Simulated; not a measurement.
## How the cohesive energy of Mo2N (I4₁/amd, No. 141, 6 atoms in the cell; start mp-27953) moves with the method

No measured value is used here.

```tsv
level (code)	value (eV/atom)	cell (Å³/atom)
LDA	7.89	11.58
PBE	6.24	12.10
PBEsol	?	11.77
PBE-D3(BJ)	6.79	11.80
r²SCAN	?	11.96
r²SCAN+rVV10	5.97	11.89
HSE06	5.40	11.71
```

Task: What belongs in the gaps?

Result: 
- PBEsol, value (eV/atom): 6.97
- r²SCAN, value (eV/atom): 5.67

Free atoms are spin-polarised, in the lowest state found; at levels without +SOC their spin–orbit coupling is left out.  LDA, PBE, PBEsol, PBE-D3(BJ), r²SCAN, r²SCAN+rVV10, HSE06: the relaxation could not lower the start's symmetry, so the cell can be a saddle point above a distorted one. HSE06: the run has no spin polarisation, so it can have missed a magnetic state. HSE06: the free atom's electronic state is in doubt. Each level is taken at its own relaxed cell. Cutoffs and k meshes differ between the levels. The program's density-functional and Hartree–Fock values are scalar-relativistic unless marked +SOC, with PAW data made under PBE.

A start named mp-… is a Materials Project structure, which need not be a measured phase.
